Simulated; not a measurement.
PtTe2, response to strain

Start from PtTe2 (space group P-3m1, No. 164; a = 4.053 Å, c = 5.097 Å; layered; relaxed with 0.1 eV smearing). Axes: x lies along a and z along c of the hexagonal cell.

Strains are applied to the cell and any free atomic positions relax; under biaxial strain the out-of-plane vector relaxes too.

Calculations: PBE-D3(BJ) (plane waves to 420 eV, PAW, without spin-orbit coupling).

Candidates:
(a) biaxial strain +2.00 %, plane normal [001], relaxed out of plane
(b) biaxial strain −2.50 %, plane normal [001], relaxed out of plane
(c) biaxial strain +3.00 %, plane normal [001], relaxed out of plane
(d) biaxial strain +0.50 %, plane normal [001], relaxed out of plane

Q: Order them by out-of-plane strain, lowest first.

A: (c) biaxial strain +3.00 %, plane normal [001], relaxed out of plane (-3.44 %), (a) biaxial strain +2.00 %, plane normal [001], relaxed out of plane (-2.32 %), (d) biaxial strain +0.50 %, plane normal [001], relaxed out of plane (-0.59 %), (b) biaxial strain −2.50 %, plane normal [001], relaxed out of plane (+3.08 %)

Stability against distortions was not tested. The final runs are not spin-polarised.

The program is a quantum-chemistry and plane-wave code.
